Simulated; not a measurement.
# Several settings converged on LuSi2Os2 (I4/mmm, 5 atoms in the cell)

```yaml
crystal:
  lattice:
    - [-2.08429, 2.08429, 4.72882]
    - [2.08429, -2.08429, 4.72882]
    - [2.08429, 2.08429, -4.72882]
  atoms:
    - { symbol: Lu, position: [0.00000, 0.00000, 0.00000] }
    - { symbol: Si, position: [0.62815, 0.62815, 0.00000] }
    - { symbol: Si, position: [0.37185, 0.37185, 0.00000] }
    - { symbol: Os, position: [0.75000, 0.25000, 0.50000] }
    - { symbol: Os, position: [0.25000, 0.75000, 0.50000] }
```

Base method: LDA (PW92), default PAW files made with PBE (plane waves).

Base settings: basis.ecutwfc = 420 eV; kpoints.mp_grid.grid = 9 9 9; hamiltonian.xc = lda; hamiltonian.pseudopotentials = {kind: paw} (the program's default PAW files); scf.occupations.method = gaussian; scf.occupations.width = 0.1 eV.

Core times come from one kind of shared machine, to one figure; runs under 30 s give none.

**Zone-centre phonons against the cutoff**

In this ladder: phonons.method = dfpt.

The mesh stays at the base's, so the ladder's end is converged at best in this setting alone.

Frequencies are those of the unrelaxed cell, without the LO-TO term of polar crystals.

Only quantities that move along the ladder and can be compared are tabulated.

| basis.ecutwfc | highest zone-centre frequency (cm⁻¹) | lowest optical frequency (cm⁻¹) | core time / last (rough) |
|---|---|---|---|
| 210 eV | 440.7 | 108.4 | 0.3 |
| 295 eV | 427.7 | 90.1 | 0.4 |
| 420 eV | 430.4 | 89.8 | 0.7 |
| 505 eV | 430.4 | 89.8 | 1 |

Coarsest basis.ecutwfc that holds the lowest optical frequency within 1 cm⁻¹ of the last step, with all finer ones: 295 eV, at about 0.4 of the last step's time; the step before is off by 19 cm⁻¹.

Coarsest basis.ecutwfc that holds the highest zone-centre frequency within 5 cm⁻¹ of the last step, with all finer ones: 295 eV, at about 0.4 of the last step's time; the step before is off by 10 cm⁻¹.

**Zone-centre phonons against the mesh**

In this ladder: phonons.method = dfpt.

Frequencies are those of the unrelaxed cell, without the LO-TO term of polar crystals.

Only quantities that move along the ladder and can be compared are tabulated.

| kpoints.mp_grid.grid | highest zone-centre frequency (cm⁻¹) | lowest optical frequency (cm⁻¹) | core time / last (rough) |
|---|---|---|---|
| 3 3 3 | 476.9 | 95.7 | – |
| 4 4 4 | 461.7 | 92.6 | 0.3 |
| 5 5 5 | 460.0 | 92.2 | 0.4 |
| 7 7 7 | 431.9 | 90.4 | 1 |

Coarsest kpoints.mp_grid.grid that holds the lowest optical frequency within 2 cm⁻¹: 7 7 7 (90.4 cm⁻¹), judged against the 9 9 9 mesh at the same cutoff in the first table (89.8 cm⁻¹); 5 5 5 still gives 92.2 cm⁻¹.

Coarsest kpoints.mp_grid.grid that holds the highest zone-centre frequency within 10 cm⁻¹: 7 7 7 (431.9 cm⁻¹), judged against the same 9 9 9 run (430.4 cm⁻¹); 5 5 5 still gives 460.0 cm⁻¹.

On the base run: the starting cell comes from a database of computed structures (which also holds hypothetical and non-ambient phases and stackings), without a prior relaxation at this level. Its lattice was rescaled by up to half a per cent. Spin polarisation is off. In the base run, with a pressure of about -8 GPa the cell is away from its equilibrium volume at this level.

Keys are those of the program.
